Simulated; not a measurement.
The parent structure is Yb in the fcc (Cu type) structure (space group Fm-3m, No. 225; a = 5.067 Å).

Calculations: PBEsol (PAW; 420 eV plane waves; no SOC), earlier PAW set.

For the base:

| Item | Value |
|---|---|
| Density | 8.84 g/cm³ |
| Shortest interatomic distance | 6.770 bohr |

Modification: a hydrostatic pressure of 4.2 GPa.

Task: How does this affect the density and shortest interatomic distance?

Result: The density grows by 1.47 g/cm³ (8.84 g/cm³ → 10.31 g/cm³); the shortest interatomic distance falls by 0.338 bohr, from 6.770 bohr to 6.432 bohr.

The state of the 4f shell was not checked for lower solutions. Load acts through the strain it causes; cell and atoms are relaxed under it. No phonon test of stability was made. Starting moments died away, wholly or in part, for the base; another magnetic solution may exist. The final runs are not spin-polarised.
